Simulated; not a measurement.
Base system: CdO in the rock salt structure (space group Fm-3m, No. 225; a = 4.708 Å).

Level of theory: DFT with r2SCAN, PAW potentials and a 500 eV plane-wave cutoff, scalar-relativistic without spin-orbit coupling, earlier PAW set.

Before the change:

| Property | Result |
|---|---|
| Volume per atom | 13.05 Å³ |

The change: cell and atoms relaxed at a pressure of 3 GPa.

Problem. How does this affect the volume per atom?

Solution. The volume per atom falls by 0.25 Å³ to 12.80 Å³.

Load acts through the strain it causes; cell and atoms are relaxed under it. Whether these cells are dynamically stable was not tested.
